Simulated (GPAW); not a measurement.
Sensitivity of a calculation on MnSb (P6_3/mmc, 4 atoms in the cell) to its settings

```
MnSb
1.0
    4.15370     0.00000     0.00000
   -2.07685     3.59721     0.00000
    0.00000     0.00000     5.78780
Mn Sb
2 2
Direct
  0.00000   0.00000   0.00000
  0.00000   0.00000   0.50000
  0.66667   0.33333   0.75000
  0.33333   0.66667   0.25000
```
Moments meant for the start (each program seeds them in its own way; μB, in the order of the atoms Mn Mn Sb Sb): 4.0 4.0 0.0 0.0.

Base run A: PBE, GPAW PAW datasets PBE (gpaw-data 1.0.1) run with GPAW, self-consistent single point.

Its settings: spinpol = true; mode = pw; ecut = 850 eV; xc = PBE; kpts = 5 5 3; mesh shift (steps) = 0 0 0; occupations.name = methfessel-paxton; occupations.width = 0.272 eV; occupations.order = 1; nbands = -8; convergence.forces = 0.001 eV/Å; symmetry.symmorphic = false; symmetry.tolerance = 0.0005; maxiter = 150.

The starting cell comes from a database of computed structures (which also holds hypothetical and non-ambient phases and stackings), without a prior relaxation at this level. Spin-orbit coupling is off. The magnetic order is the one reached from the typed start; others were not searched systematically. In the base run, with a pressure of about -4 GPa the cell is away from its equilibrium volume at this level. Without a gap this mesh is coarse (it stands for a supercell whose shortest vector is 17 Å).

ΔF is the free energy per atom less that of run A. A dash stands where there is no value to compare (another energy zero or no entropy term, no result, no spin, no clean gap, or a mesh too coarse for one). Absolute energies have different zeros for different potentials, functionals, Hubbard and dispersion terms and are not compared across them.

| run | change | ΔF (meV/atom) | pressure (GPa) | size of the net moment (μB/atom) | k-points | valence electrons |
|---|---|---|---|---|---|---|
| A | base | 0.00 | -3.60 | 1.69 | 10 | 60 |
| B | occupations.width: 0.272 eV → 0.025 eV | 2.0 | -3.53 | 1.70 | 10 | 60 |
| C | xc: PBE → PBEsol; potentials: GPAW PAW datasets PBEsol (made by gpaw-setup) [PBEsol] | – | -7.41 | 1.68 | 10 | 60 |
| D | 1 x 1 x 2 supercell, mesh divided and rounded up; kpts: 5 5 3 → 5 5 2; nbands: -8 → -12 | -1.38 | -3.63 | 1.68 | 10 | 120 |
| E | lattice scaled by 1.03; ecut: 850 eV → 510 eV | 71.3 | – | 1.80 | 10 | 60 |
| F | convergence.forces: 0.001 eV/Å → default; convergence.energy: default → 2e-05 eV/electron; convergence.density: default → 0.0002 e/electron; convergence.eigenstates: default → 2e-09 | 0.00 | -3.60 | 1.69 | 10 | 60 |
| G | symmetry.symmorphic: false → default; symmetry.tolerance: 0.0005 → default; symmetry: default → off | 0.12 | -3.59 | 1.69 | 75 | 60 |
| H | occupations.width: 0.272 eV → 0.1 eV | 1.93 | -3.55 | 1.69 | 10 | 60 |
| I | occupations.width: 0.272 eV → 0.1 eV; occupations.order: 1 → 0 | -0.34 | -3.64 | 1.69 | 10 | 60 |
| J | mixer.beta: default → 0.05; mixer.nmaxold: default → 16 | 0.00 | -3.62 | 1.69 | 10 | 60 |
| K | xc: PBE → vdW-DF-cx (libvdwxc) [vdW-DF-cx] | – | -4.89 | 1.68 | 10 | 60 |
| L | mixer.beta: default → 0.2 | 0.00 | -3.60 | 1.69 | 10 | 60 |
| M | mixer.backend: default → fft | 0.00 | -3.60 | 1.69 | 10 | 60 |

Run H against A: The free energy rises by 1.9 meV/atom, the pressure hardly changes (-3.60 to -3.55 GPa) and the size of the net moment stays at 1.69 μB/atom.

Run K against A: The pressure goes from -3.60 to -4.89 GPa and the size of the net moment moves little (1.69 to 1.68 μB/atom).
